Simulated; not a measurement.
The (211) surface of fcc Cu in its 1x1 cell, outermost plane spacing 0.74 Å in the ideal cut

All values below come from r2SCAN, at the PBE geometry (plane waves to 500 eV, PAW).

Set-up: 15 atoms, 10.4 Å thick at the start (thin: gaps and levels are the slab's own); mesh 15x6x1; 0.1 eV smearing; dipole correction on; single point; on the structure that PBE left under its start's symmetry; no spin, no spin-orbit, no U.

The surface energy (mean of both faces) is 1.78 J/m^2 and the work function of the top face comes out as 4.49 eV. The cost comes out as roughly 8 core-minutes.
